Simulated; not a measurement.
Consider a (001) superlattice of 6 double layers of Ge and 6 of Ge0.875Sn0.125 (both in the zinc blende type), in-plane lattice that of Ge; the cell holds Ge90Sn6 (the alloy is one fixed pattern in a 16-atom cell, repeated, and so ordered).

Computed with PBE (plane waves to 420 eV, PAW). Spin–orbit coupling is left out. Its k-point mesh 4×4×1, Fermi–Dirac width 0.01 eV.

Q: Predict its period and gap.

A: 
| Quantity | Result |
|---|---|
| period | 35.17 Å |
| in-plane lattice vector | 8.155 Å |
| PBE gap of the superlattice over the mesh and listed points off it | closed, bands overlapping by an amount that this coarse mesh doesn't settle, a closing that PBE's small gaps can cause |
